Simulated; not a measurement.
Substrate model: Si(100) 2x1 dimer surface, one row of 4 dimers, 5 layers, bottom layer H-capped and fixed, every top atom capped by H; cell 7.7 x 15.3 Å; two neighbouring H replaced by SH; about 7 Å thick over its heavy atoms, 24 atoms held; the lower dihydride is canted and the layers over it are shifted sideways by a few tenths of an Å, alike in all states. All values below come from PBE-D3(BJ) (plane waves to 420 eV, PAW). Sampling: 2x1x1 k points. The slab states were run without spin polarisation. Slab thickness, cell and mesh are as stated and are not converged limits. Energies are static: no zero-point or thermal part. Relaxed states are local minima reached from one prepared geometry each.

One TMA a cell is brought to Si(100)-2x1:H with two SH. Relaxed result near the molecule:

```csv
atom,x (Å),y (Å),z (Å)
Si(1),1.665,4.449,7.614
Si(3),4.062,4.436,7.613
H(30),1.122,4.412,9.008
H(31),4.584,4.367,9.008
S(62),4.689,8.643,9.667
H(63),3.385,8.841,10.055
H(65),8.800,7.347,10.015
Al(a0),5.013,6.633,11.233
C(a1),3.180,5.867,11.172
H(a2),3.145,4.839,11.568
H(a3),2.480,6.465,11.776
H(a4),2.777,5.809,10.148
C(a5),5.461,7.778,12.784
H(a6),4.664,8.489,13.050
H(a7),5.628,7.147,13.673
H(a8),6.384,8.357,12.628
C(a9),6.517,5.628,10.404
H(a10),6.359,4.540,10.453
H(a11),6.671,5.875,9.342
H(a12),7.463,5.834,10.928
```

**Question.** What is the adsorption energy against the free TMA and the slab before, and how much of it is dispersion?

**Answer.** -0.78 eV (negative: bound); the D3 term gives -0.58 eV of it. Bonds to the surface: S(62)-Al(a0) 2.57 Å.

Here TMA is trimethylaluminium monomer, Al(CH3)3.
